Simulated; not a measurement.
Consider a periodic stack without vacuum, fcc Al (1 1 0) on Ge0.875Sn0.125, ordered (1 1 0) (film strained to the substrate, started from cuts of the bulks and a machine-learned relaxation): substrate slab Sn4Ge24, film Al32, surface cells [[0, 1], [-1, 0]] and [[2, 0], [0, 2]], film strained by +2.9 and +2.9 %, outermost planes GeSn/GeSn and Al/Al as cut, which need not be the usual terminations and can put a slab off its formula. Its start:

```yaml
crystal:
  lattice:
    - [8.31913, 0.00000, -0.01048]
    - [0.00000, 5.88252, 0.03259]
    - [-1.42244, 0.15344, 26.36451]
  atoms:
    - { symbol: Sn, position: [0.35276, 0.06782, 0.03272] }
    - { symbol: Ge, position: [0.85400, 0.04269, 0.03275] }
    - { symbol: Ge, position: [0.87412, 0.28418, 0.11029] }
    - { symbol: Ge, position: [0.37679, 0.27961, 0.12293] }
    - { symbol: Ge, position: [0.62519, 0.51335, 0.11775] }
    - { symbol: Ge, position: [0.12620, 0.51386, 0.11800] }
    - { symbol: Ge, position: [0.61493, 0.77224, 0.04168] }
    - { symbol: Ge, position: [0.09559, 0.77073, 0.04122] }
    - { symbol: Sn, position: [0.89189, 0.01122, 0.19221] }
    - { symbol: Ge, position: [0.39183, 0.00724, 0.19638] }
    - { symbol: Ge, position: [0.41157, 0.26160, 0.27178] }
    - { symbol: Ge, position: [0.90918, 0.26068, 0.27693] }
    - { symbol: Ge, position: [0.15984, 0.49268, 0.27316] }
    - { symbol: Ge, position: [0.66053, 0.50148, 0.27385] }
    - { symbol: Ge, position: [0.15465, 0.74705, 0.19653] }
    - { symbol: Ge, position: [0.62970, 0.74754, 0.19610] }
    - { symbol: Sn, position: [0.42441, 0.99922, 0.35579] }
    - { symbol: Ge, position: [0.92247, 0.97941, 0.34940] }
    - { symbol: Ge, position: [0.93370, 0.23788, 0.42370] }
    - { symbol: Ge, position: [0.43467, 0.22972, 0.44297] }
    - { symbol: Ge, position: [0.68256, 0.46311, 0.42960] }
    - { symbol: Ge, position: [0.18567, 0.46779, 0.42768] }
    - { symbol: Ge, position: [0.68197, 0.72501, 0.35389] }
    - { symbol: Ge, position: [0.16527, 0.72695, 0.35169] }
    - { symbol: Sn, position: [0.95743, 0.03092, 0.51596] }
    - { symbol: Ge, position: [0.44028, 0.90855, 0.50507] }
    - { symbol: Ge, position: [0.18488, 0.67288, 0.51034] }
    - { symbol: Ge, position: [0.70545, 0.70318, 0.50871] }
    - { symbol: Al, position: [0.51967, 0.65006, 0.64229] }
    - { symbol: Al, position: [0.53036, 0.17476, 0.64275] }
    - { symbol: Al, position: [0.01918, 0.63446, 0.63906] }
    - { symbol: Al, position: [0.03053, 0.14734, 0.63485] }
    - { symbol: Al, position: [0.75850, 0.90399, 0.60067] }
    - { symbol: Al, position: [0.75660, 0.40211, 0.58303] }
    - { symbol: Al, position: [0.29340, 0.94034, 0.59037] }
    - { symbol: Al, position: [0.26897, 0.41951, 0.58917] }
    - { symbol: Al, position: [0.54185, 0.12437, 0.74679] }
    - { symbol: Al, position: [0.54398, 0.61873, 0.74631] }
    - { symbol: Al, position: [0.04464, 0.13063, 0.74404] }
    - { symbol: Al, position: [0.04757, 0.63073, 0.74589] }
    - { symbol: Al, position: [0.79434, 0.37730, 0.69299] }
    - { symbol: Al, position: [0.78565, 0.87515, 0.70200] }
    - { symbol: Al, position: [0.28183, 0.38615, 0.69730] }
    - { symbol: Al, position: [0.27998, 0.88136, 0.69536] }
    - { symbol: Al, position: [0.55759, 0.61883, 0.85053] }
    - { symbol: Al, position: [0.56496, 0.11053, 0.85342] }
    - { symbol: Al, position: [0.07278, 0.62290, 0.85002] }
    - { symbol: Al, position: [0.06439, 0.11745, 0.85127] }
    - { symbol: Al, position: [0.80688, 0.86842, 0.80421] }
    - { symbol: Al, position: [0.80186, 0.36698, 0.79904] }
    - { symbol: Al, position: [0.30628, 0.87658, 0.80150] }
    - { symbol: Al, position: [0.30494, 0.36503, 0.80387] }
    - { symbol: Al, position: [0.61432, 0.11784, 0.96003] }
    - { symbol: Al, position: [0.58720, 0.59089, 0.95538] }
    - { symbol: Al, position: [0.06291, 0.11254, 0.95829] }
    - { symbol: Al, position: [0.08450, 0.58886, 0.95471] }
    - { symbol: Al, position: [0.82592, 0.37436, 0.90268] }
    - { symbol: Al, position: [0.82631, 0.84765, 0.90705] }
    - { symbol: Al, position: [0.32857, 0.34013, 0.91149] }
    - { symbol: Al, position: [0.32809, 0.84904, 0.90956] }
```

The start was prepared with a machine-learned potential, and the result is one local minimum, with the in-plane cell held and forces under 0.04 eV/Å; the film can end far from its bulk form.

These are PBE (plane waves to 420 eV, PAW) values and carry that method's errors. Spin–orbit coupling is left out; the runs are not spin-polarised. Its k-point mesh 3×5×1, Fermi–Dirac width 0.05 eV.

### Question
Predict the relaxed interface.

### Answer
* **period**: 26.41 Å
* **gaps between the outermost planes at the two interfaces**: 1.92 and 1.93 Å
* **Al–Ge contacts across the interfaces within 1.22 times the sum of covalent radii**: 7, mean 2.65 Å
* **Al–Sn contacts across the interfaces within 1.22 times the sum of covalent radii**: 4, mean 2.96 Å
